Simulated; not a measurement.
Start of a relaxation of Ga(P,As) alloy cell Ga8As5P3 (zinc blende start), prepared with a machine-learned potential:

```
CELL_PARAMETERS angstrom
     -5.65469     5.65439     5.65467
      5.65418    -5.65439     5.65416
      5.65477     5.65447    -5.65466
ATOMIC_POSITIONS crystal
  Ga 0.00002 0.23890 0.74040
  Ga 0.98888 0.49024 0.49999
  Ga 0.99954 0.74975 0.23942
  Ga 0.23822 0.99836 0.74813
  Ga 0.01081 0.00238 0.00041
  Ga 0.24012 0.25014 0.48946
  Ga 0.25959 0.49871 0.25932
  Ga 0.49959 0.75034 0.74098
  Ga 0.24099 0.75005 0.00029
  Ga 0.49977 0.98939 0.49987
  Ga 0.50047 0.26124 0.26294
  Ga 0.75973 0.50983 0.74967
  Ga 0.50046 0.50164 0.99959
  Ga 0.75165 0.75025 0.51031
  Ga 0.75935 0.00938 0.25931
  Ga 0.75091 0.25004 0.99982
  As 0.24735 0.49807 0.99992
  As 0.24680 0.74792 0.74833
  As 0.24909 0.00096 0.49872
  As 0.49806 0.24936 0.00180
  P  0.24962 0.24925 0.24947
  As 0.49981 0.49911 0.74572
  P  0.50270 0.74765 0.49967
  As 0.75336 0.99941 0.00019
  As 0.50000 0.00158 0.25093
  As 0.75139 0.25037 0.74773
  P  0.74996 0.50211 0.50196
  P  0.99982 0.75296 0.99773
  As 0.75192 0.75157 0.25440
  P  0.99733 0.99753 0.75020
  P  0.00042 0.25065 0.50068
  As 0.00227 0.50090 0.25264
```

Level of theory: PBE (plane waves to 420 eV, PAW). No spin–orbit coupling. Its k-point mesh 3×3×3, Fermi–Dirac width 0.01 eV.

Held fixed: nothing of the cell; free forces relaxed under 0.03 eV/Å.

Question: What does it relax into, and how much energy is released?

Answer: The energy falls by 0.092 eV, and the end has space group P1.

```
CELL_PARAMETERS angstrom
     -5.65405     5.65421     5.65441
      5.65347    -5.65363     5.65325
      5.65444     5.65402    -5.65382
ATOMIC_POSITIONS crystal
  Ga 0.00023 0.24212 0.74373
  Ga 0.99174 0.49340 0.49958
  Ga 0.99968 0.74939 0.24268
  Ga 0.24115 0.99856 0.74814
  Ga 0.00814 0.00234 0.00037
  Ga 0.24363 0.24994 0.49256
  Ga 0.25623 0.49879 0.25618
  Ga 0.49970 0.75065 0.74458
  Ga 0.24456 0.75007 0.00028
  Ga 0.49968 0.99299 0.50030
  Ga 0.50043 0.25791 0.25984
  Ga 0.75628 0.50603 0.74940
  Ga 0.50029 0.50210 0.99968
  Ga 0.75176 0.74994 0.50738
  Ga 0.75542 0.00580 0.25545
  Ga 0.75091 0.25013 0.99968
  As 0.24772 0.49800 0.99994
  As 0.24618 0.74793 0.74788
  As 0.24826 0.00009 0.49810
  As 0.49790 0.24984 0.00211
  P  0.25005 0.25006 0.25010
  As 0.49991 0.49971 0.74608
  P  0.50211 0.74780 0.50001
  As 0.75389 0.99989 0.00002
  As 0.49997 0.00195 0.25188
  As 0.75188 0.25003 0.74793
  P  0.75004 0.50196 0.50209
  P  0.00010 0.75227 0.99788
  As 0.75208 0.75194 0.25397
  P  0.99796 0.99803 0.74997
  P  0.99995 0.25002 0.50001
  As 0.00218 0.50033 0.25219
```
